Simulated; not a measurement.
Slabs of growing thickness of the unreconstructed (101) (indexed on the two-atom tetragonal cell) surface of TiAl (top plane Al + Ti, bottom plane Al + Ti), cut through 6 bonds a cell: one cell (area 13.993 Å²), one k-mesh (13x8x1), Fermi-Dirac smearing 0.1 eV, no spin, all atoms relaxed, both faces alike. ε = E − N × (-1518.87 eV), an offset taken to keep the numbers short.

Calculation: PBE (plane waves to 420 eV, PAW).

```tsv
atoms N	ε (eV)	work function (eV)
8	2.029	4.30
10	1.790	4.30
12	1.545	4.30
14	1.307	4.30
16	1.066	4.30
20	0.588	4.30
24	?	4.30
```

Task: Fit ε = 2Aγ + N δ to the rows given, find the surface energy γ and predict ε for the thickest slab.

Result: Least squares gives δ = -0.1201 eV an atom and an intercept of 2.989 eV, so γ = 2.989/(2 × 13.993) eV/Å² × 16.02 = 1.71 J/m². For N = 24: 2.989 + 24 × (-0.1201) = 0.107 eV; the run gave 0.111 eV, 0.004 eV from the prediction. Against a separate bulk run in a cell laid along the same planes the thickest slab gives γ = 1.71 J/m².

Left out: N = 4, N = 6 (under 5 Å); 3 runs of this family that did not converge or found no flat vacuum level.
